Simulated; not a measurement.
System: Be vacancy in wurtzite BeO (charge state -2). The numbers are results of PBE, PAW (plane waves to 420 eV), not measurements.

72-site cell at the relaxed PBE lattice, the Γ point alone, smearing 0.01 eV, spin-restricted, no finite-size correction. Static, classical nuclei. The charge state is imposed; whether it is stable for some Fermi level was not computed. Forms of the defect that were not tried may lie lower.

Barriers: single points on a 2×2×2 k-point mesh shifted by half a step along c at the bands' geometries.

The step: one Be atom jumps into the vacancy from a nearby Be site. Atoms about the jump, Cartesian Å from the middle of the jump, before and after:

```json
[
 {"atom": "Be1", "x0": "0.66", "y0": "0.38", "z0": "-1.06", "x1": "-0.66", "y1": "-0.38", "z1": "1.06"},
 {"atom": "O2", "x0": "0.80", "y0": "0.46", "z0": "0.49", "x1": "0.66", "y1": "0.38", "z1": "0.75"},
 {"atom": "O3", "x0": "-0.69", "y0": "-0.40", "z0": "-1.64", "x1": "-0.83", "y1": "-0.48", "z1": "-1.71"},
 {"atom": "O4", "x0": "-0.69", "y0": "-2.12", "z0": "0.49", "x1": "-0.69", "y1": "-1.97", "z1": "0.55"},
 {"atom": "Be5", "x0": "-0.69", "y0": "-1.96", "z0": "-1.06", "x1": "-0.69", "y1": "-1.92", "z1": "-1.15"},
 {"atom": "Be6", "x0": "-2.04", "y0": "0.38", "z0": "-1.06", "x1": "-2.01", "y1": "0.36", "z1": "-1.15"},
 {"atom": "O7", "x0": "-2.18", "y0": "0.46", "z0": "0.49", "x1": "-2.05", "y1": "0.39", "z1": "0.55"},
 {"atom": "O8", "x0": "2.03", "y0": "-0.41", "z0": "-1.66", "x1": "2.15", "y1": "-0.48", "z1": "-1.71"},
 {"atom": "O9", "x0": "0.66", "y0": "1.97", "z0": "-1.66", "x1": "0.66", "y1": "2.10", "z1": "-1.71"},
 {"atom": "Be10", "x0": "1.98", "y0": "-0.38", "z0": "1.06", "x1": "1.98", "y1": "-0.38", "z1": "1.06"},
 {"atom": "Be11", "x0": "0.66", "y0": "1.90", "z0": "1.06", "x1": "0.66", "y1": "1.91", "z1": "1.06"},
 {"atom": "Be12", "x0": "2.01", "y0": "-1.96", "z0": "-1.12", "x1": "2.02", "y1": "-1.92", "z1": "-1.15"},
 {"atom": "O13", "x0": "2.02", "y0": "-1.97", "z0": "0.54", "x1": "2.02", "y1": "-1.97", "z1": "0.55"},
 {"atom": "Be14", "x0": "-0.69", "y0": "2.73", "z0": "-1.12", "x1": "-0.65", "y1": "2.71", "z1": "-1.15"},
 {"atom": "Be15", "x0": "-0.69", "y0": "-0.40", "z0": "-3.32", "x1": "-0.69", "y1": "-0.40", "z1": "-3.26"},
 {"atom": "O16", "x0": "-0.69", "y0": "2.73", "z0": "0.54", "x1": "-0.70", "y1": "2.73", "z1": "0.55"},
 {"atom": "O17", "x0": "0.68", "y0": "-2.76", "z0": "-1.66", "x1": "0.66", "y1": "-2.75", "z1": "-1.66"},
 {"atom": "Be18", "x0": "0.62", "y0": "-2.73", "z0": "1.06", "x1": "0.66", "y1": "-2.74", "z1": "1.06"},
 {"atom": "O19", "x0": "-2.05", "y0": "1.97", "z0": "-1.66", "x1": "-2.05", "y1": "1.95", "z1": "-1.66"},
 {"atom": "Be20", "x0": "-2.05", "y0": "1.90", "z0": "1.06", "x1": "-2.04", "y1": "1.94", "z1": "1.06"},
 {"atom": "Be21", "x0": "3.37", "y0": "0.37", "z0": "-1.10", "x1": "3.33", "y1": "0.36", "z1": "-1.15"},
 {"atom": "Be22", "x0": "2.01", "y0": "2.74", "z0": "-1.10", "x1": "1.98", "y1": "2.71", "z1": "-1.15"},
 {"atom": "O23", "x0": "0.68", "y0": "0.39", "z0": "-3.82", "x1": "0.66", "y1": "0.38", "z1": "-3.85"},
 {"atom": "O24", "x0": "-0.69", "y0": "-0.40", "z0": "2.96", "x1": "-0.71", "y1": "-0.41", "z1": "2.79"},
 {"atom": "Be25", "x0": "2.02", "y0": "-0.40", "z0": "-3.31", "x1": "2.01", "y1": "-0.40", "z1": "-3.26"},
 {"atom": "Be26", "x0": "0.67", "y0": "1.94", "z0": "-3.31", "x1": "0.66", "y1": "1.94", "z1": "-3.26"},
 {"atom": "O27", "x0": "3.37", "y0": "0.37", "z0": "0.56", "x1": "3.38", "y1": "0.39", "z1": "0.55"},
 {"atom": "O28", "x0": "2.01", "y0": "2.73", "z0": "0.56", "x1": "2.02", "y1": "2.73", "z1": "0.55"},
 {"atom": "Be29", "x0": "-2.01", "y0": "-2.73", "z0": "1.06", "x1": "-2.04", "y1": "-2.75", "z1": "1.06"},
 {"atom": "O30", "x0": "-2.07", "y0": "-2.76", "z0": "-1.66", "x1": "-2.04", "y1": "-2.75", "z1": "-1.65"},
 {"atom": "Be31", "x0": "-3.36", "y0": "-0.38", "z0": "1.06", "x1": "-3.40", "y1": "-0.39", "z1": "1.06"},
 {"atom": "O32", "x0": "-3.42", "y0": "-0.41", "z0": "-1.66", "x1": "-3.40", "y1": "-0.39", "z1": "-1.65"},
 {"atom": "Be33", "x0": "0.62", "y0": "0.36", "z0": "3.26", "x1": "0.66", "y1": "0.38", "z1": "3.28"},
 {"atom": "O34", "x0": "2.02", "y0": "-0.40", "z0": "2.76", "x1": "2.04", "y1": "-0.41", "z1": "2.79"},
 {"atom": "O35", "x0": "0.66", "y0": "1.95", "z0": "2.76", "x1": "0.66", "y1": "1.97", "z1": "2.79"},
 {"atom": "O36", "x0": "-0.69", "y0": "-1.99", "z0": "-3.82", "x1": "-0.69", "y1": "-1.98", "z1": "-3.87"}
]
```

Where do these atoms stand at the saddle point, and how high is it?


```csv
atom,x,y,z
Be1,0.02,-0.06,-0.42
O2,0.80,0.46,0.69
O3,-0.80,-0.47,-1.64
O4,-0.65,-2.05,0.44
Be5,-0.74,-2.07,-1.14
Be6,-2.16,0.40,-1.13
O7,-2.12,0.46,0.46
O8,2.07,-0.48,-1.66
O9,0.63,2.05,-1.67
Be10,2.04,-0.38,1.11
Be11,0.69,1.96,1.10
Be12,2.02,-1.96,-1.13
O13,2.04,-1.96,0.56
Be14,-0.68,2.73,-1.13
Be15,-0.69,-0.39,-3.33
O16,-0.68,2.74,0.56
O17,0.66,-2.78,-1.68
Be18,0.65,-2.72,1.05
O19,-2.07,1.96,-1.68
Be20,-2.03,1.92,1.06
Be21,3.30,0.35,-1.11
Be22,1.96,2.69,-1.12
O23,0.68,0.39,-3.80
O24,-0.68,-0.39,2.96
Be25,2.00,-0.40,-3.26
Be26,0.66,1.94,-3.26
O27,3.39,0.38,0.56
O28,2.03,2.76,0.56
Be29,-1.98,-2.70,1.04
O30,-2.08,-2.77,-1.68
Be31,-3.34,-0.37,1.05
O32,-3.45,-0.41,-1.67
Be33,0.64,0.37,3.29
O34,2.05,-0.40,2.79
O35,0.67,1.98,2.78
O36,-0.70,-1.99,-3.82
```
It lies 1.54 eV above the start and 1.54 eV above the end. The saddle point's order was not checked. Symmetry-equivalent saddle points exist between the same ends.
